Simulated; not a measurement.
Consider this model of molten silicon (Si100). The frame is taken from the liquid, at a set temperature of 1900 K (mean kinetic temperature of the stretch 1805 K), run with the CHGNet potential and a short-range wall. The volume is set by the preparation, not predicted. It is a model cell: composition and starting density were chosen by hand, and all elements were melted together. Levels lie close to the Fermi energy in this frame, and no moments were tried. The stretch lasted under a few ps.

```xyz
100
Lattice="12.5971 0.0000 0.0000 0.0000 12.5971 0.0000 0.0000 0.0000 12.5971" Properties=species:S:1:pos:R:3 pbc="T T T"
Si     7.7997     3.2034     7.6324
Si     0.6361     6.4937     6.2831
Si     6.3551     5.9870     4.4313
Si     5.0012     1.6791     1.9939
Si     3.5272    10.7000     9.9176
Si     6.9744     0.6899     4.5898
Si     2.7888     6.7340     4.8965
Si    10.7784     3.4683     8.1559
Si     0.4772    11.8606     2.1854
Si     2.6586    11.1799     1.1923
Si     6.7400     7.6962     6.1559
Si    10.8266     4.6334     6.2590
Si     3.3665     4.7130     8.3684
Si     4.9687    11.0655     7.1956
Si     8.1321     1.6375    10.7081
Si     1.5442     9.6652     8.0572
Si     7.9297     5.7473     7.7548
Si     8.6933     8.9015     3.3094
Si     0.7168     1.3673     8.5136
Si    10.4406     1.5953    10.5178
Si    11.1984     8.8901     8.2743
Si     6.2341     0.6293     9.3794
Si    11.2345     9.2334     5.8560
Si     2.7620     5.9429    11.1248
Si     8.6546     3.6533     5.5960
Si    10.3397     7.1566     2.0314
Si     6.0219    10.4253    11.6969
Si    11.2738     7.3959     0.0371
Si    10.2017     9.1905    11.3100
Si     2.5176     2.6506     3.9876
Si     3.0898    12.3120    11.7758
Si    11.1780    10.7254     9.7731
Si     8.2441    10.7855    10.4331
Si     0.8660     1.8819    10.8902
Si     8.2955     6.3677     0.8873
Si     3.8369     0.6231     4.0921
Si     1.0116     4.3016     9.8907
Si     5.5733     9.3879     9.4559
Si     9.5863     7.7920     7.0165
Si     3.9253     7.5295     9.5465
Si     5.5846    11.3760     1.3426
Si     7.3205     3.8504     0.5001
Si     7.9476    10.8042     1.5699
Si     0.7085     0.2822     4.4290
Si     8.7852     3.5425     9.8038
Si     2.0918     1.2714     1.7569
Si    11.9757     3.2055     3.4066
Si    10.5527    10.7911     3.4438
Si     0.5428    12.2548    10.1629
Si     2.8746    12.1872     8.1711
Si    11.4456     5.0016     0.4016
Si     4.1512     1.4872     6.2406
Si     9.1289    12.3382     5.6899
Si     7.9223     5.2969     3.0584
Si    12.3069     3.5099    11.5783
Si     9.9225     7.4145     4.7822
Si     3.0449     5.4519     0.8878
Si    11.9568     9.2166     2.1638
Si    12.5311     2.1937     1.5360
Si     3.8922     8.7920     6.8138
Si     8.3371    12.5287     8.5787
Si     1.8215    10.4175    11.7762
Si     0.8609     9.1087     5.4399
Si     6.4672     7.6627     2.4492
Si     1.7913     6.6333     2.8521
Si     2.9542     3.1459    11.4637
Si     9.1323     0.1863     3.2687
Si     9.7543     2.9372     3.2214
Si     5.5676     6.7454    12.3316
Si     4.5880     4.2972     4.9629
Si     6.3028     2.8941     5.3571
Si     6.5019     9.3872     4.3432
Si     8.2487     9.4209     5.9964
Si     2.7952     7.8273     0.6543
Si     0.5249     2.2186     5.5414
Si    10.4614    10.4754     0.9151
Si     5.2044     4.6764    10.9174
Si     3.8212     1.9734     9.6451
Si     1.6879     3.6033     7.4509
Si     7.5747     8.7764    11.3244
Si    12.0314     7.3663     9.8868
Si     1.0533     4.4886     1.6090
Si     7.5195     5.5812    11.4750
Si     6.3639     0.9744     7.1120
Si     5.7638     3.9151     9.0301
Si     3.8398    10.6177     3.2738
Si    10.6358     0.3601    12.3928
Si    11.9536     5.6579     8.3071
Si     4.6653     1.1924    12.2584
Si     3.0291    10.4674     5.3819
Si     5.5426    11.4301     4.8388
Si     9.9794     3.2234     1.0229
Si    11.1263     0.9978     8.5700
Si     3.8292     8.1604     2.8610
Si     1.4937     6.8038     8.6126
Si     5.0437     3.7066     1.0022
Si     8.0386    11.9428    12.3331
Si    10.9441    11.3953     7.3816
Si     4.3869     8.6913    11.7693
Si     1.1061    12.4093     6.6344
```

Calculation: PBE, scalar-relativistic without spin-orbit coupling (plane waves to 420 eV, PAW). Sampling: one k-point at (1/4, 1/4, 1/4); Fermi-Dirac width 0.1 eV; no spin polarisation. One k-point is coarse where levels lie close to the Fermi energy, as here: forces can move by some tenths of an eV/Å on a denser mesh.

Q: What static pressure (without the ions' kinetic part) does the frame have on this sampling and cutoff?

A: -1.04 GPa

Q: List the forces that the calculation returns.

A: 
| atom | Fx | Fy | Fz |
|---|---|---|---|
| Si1 | -0.87 | -0.59 | 1.07 |
| Si2 | 0.37 | 0.12 | -0.02 |
| Si3 | -1.26 | 0.64 | 0.80 |
| Si4 | -0.36 | -1.63 | 0.97 |
| Si5 | -0.18 | -0.48 | 0.21 |
| Si6 | 0.58 | -0.07 | -0.22 |
| Si7 | 0.52 | 0.26 | 0.99 |
| Si8 | -0.25 | -0.91 | 1.55 |
| Si9 | -0.35 | -0.18 | 0.02 |
| Si10 | -0.26 | 0.36 | 1.65 |
| Si11 | -1.54 | -1.21 | 0.53 |
| Si12 | 0.11 | 0.99 | -1.32 |
| Si13 | 1.67 | 0.79 | 0.70 |
| Si14 | 0.00 | 0.02 | 0.04 |
| Si15 | -1.75 | -1.80 | 0.82 |
| Si16 | 0.50 | -0.51 | -0.56 |
| Si17 | 0.04 | 0.31 | -0.25 |
| Si18 | 0.10 | 0.41 | -0.50 |
| Si19 | 1.92 | 1.09 | -0.87 |
| Si20 | 0.11 | 1.38 | 1.36 |
| Si21 | 0.53 | -0.07 | 0.31 |
| Si22 | -1.17 | 0.21 | 1.39 |
| Si23 | -0.63 | 0.73 | -0.72 |
| Si24 | -0.03 | -0.51 | -0.52 |
| Si25 | 0.55 | 0.48 | -1.43 |
| Si26 | -1.01 | 0.08 | 2.04 |
| Si27 | -0.84 | 1.11 | 0.83 |
| Si28 | 1.03 | 0.23 | -2.10 |
| Si29 | -0.36 | 0.01 | 0.57 |
| Si30 | -0.21 | 0.19 | 0.20 |
| Si31 | -0.36 | 0.72 | -0.87 |
| Si32 | -0.15 | 0.65 | 0.21 |
| Si33 | 0.98 | 0.74 | -2.04 |
| Si34 | 2.08 | -2.16 | -0.12 |
| Si35 | -0.06 | 0.56 | 0.92 |
| Si36 | -0.15 | -0.24 | -1.06 |
| Si37 | 1.00 | 1.11 | -1.33 |
| Si38 | -0.10 | 0.25 | -0.64 |
| Si39 | -1.11 | -1.34 | 1.37 |
| Si40 | -0.53 | -0.14 | -0.22 |
| Si41 | -0.27 | 0.45 | 0.03 |
| Si42 | 0.99 | -0.11 | 0.42 |
| Si43 | 0.43 | -1.01 | 2.71 |
| Si44 | 0.39 | -1.06 | -1.51 |
| Si45 | 0.78 | 2.28 | -0.64 |
| Si46 | 1.11 | -0.29 | 0.03 |
| Si47 | 1.07 | 0.73 | 2.29 |
| Si48 | -0.13 | -0.17 | 0.59 |
| Si49 | 0.15 | -1.28 | 0.76 |
| Si50 | 0.83 | 0.37 | -0.06 |
| Si51 | -0.13 | 1.07 | 1.07 |
| Si52 | -0.53 | 0.44 | 0.85 |
| Si53 | 0.01 | -0.76 | 0.72 |
| Si54 | 1.73 | -0.97 | -1.32 |
| Si55 | -2.22 | 0.73 | 0.58 |
| Si56 | 0.36 | -0.43 | -1.02 |
| Si57 | 1.17 | -0.83 | 0.07 |
| Si58 | 0.72 | -0.36 | 0.24 |
| Si59 | 0.05 | -1.18 | -2.17 |
| Si60 | 0.21 | -0.65 | 0.29 |
| Si61 | 0.98 | -0.31 | 0.06 |
| Si62 | -1.23 | -1.40 | -1.05 |
| Si63 | 1.77 | -0.43 | 0.28 |
| Si64 | -0.25 | -0.32 | 0.04 |
| Si65 | -0.75 | -0.26 | -1.22 |
| Si66 | 0.26 | 0.14 | 0.72 |
| Si67 | -0.40 | 0.41 | -0.16 |
| Si68 | -1.80 | -0.43 | 1.76 |
| Si69 | 0.27 | -0.38 | 0.47 |
| Si70 | -1.39 | 0.92 | -0.38 |
| Si71 | 0.63 | -0.65 | 0.04 |
| Si72 | 0.19 | -0.89 | -0.29 |
| Si73 | 0.81 | 1.83 | -0.34 |
| Si74 | -0.78 | 0.37 | 0.88 |
| Si75 | -0.02 | 1.97 | -0.28 |
| Si76 | -0.39 | 0.74 | -1.32 |
| Si77 | -1.18 | 1.17 | 3.30 |
| Si78 | 0.89 | -0.37 | -1.04 |
| Si79 | -1.48 | -1.40 | -0.39 |
| Si80 | 0.61 | -1.85 | -0.04 |
| Si81 | 0.01 | 0.02 | 0.61 |
| Si82 | -1.47 | 0.01 | 0.59 |
| Si83 | 0.44 | -0.32 | -1.48 |
| Si84 | 0.44 | 0.11 | -0.74 |
| Si85 | 0.07 | -1.23 | -3.16 |
| Si86 | 0.30 | 0.14 | -1.28 |
| Si87 | -0.17 | -0.78 | 1.81 |
| Si88 | -0.69 | -0.86 | 0.22 |
| Si89 | 0.97 | 1.22 | -0.13 |
| Si90 | -1.11 | 0.04 | 0.98 |
| Si91 | -0.17 | 0.36 | 0.49 |
| Si92 | -0.70 | -0.19 | -1.65 |
| Si93 | -1.08 | -0.53 | -2.30 |
| Si94 | 0.70 | 0.19 | -0.06 |
| Si95 | 1.13 | 0.61 | 0.09 |
| Si96 | -0.76 | 1.18 | -0.64 |
| Si97 | 0.68 | 2.90 | -1.27 |
| Si98 | 0.07 | 0.74 | -0.69 |
| Si99 | -0.19 | 0.02 | -0.55 |
| Si100 | -0.48 | -1.05 | 0.47 |
(forces in eV/Å)
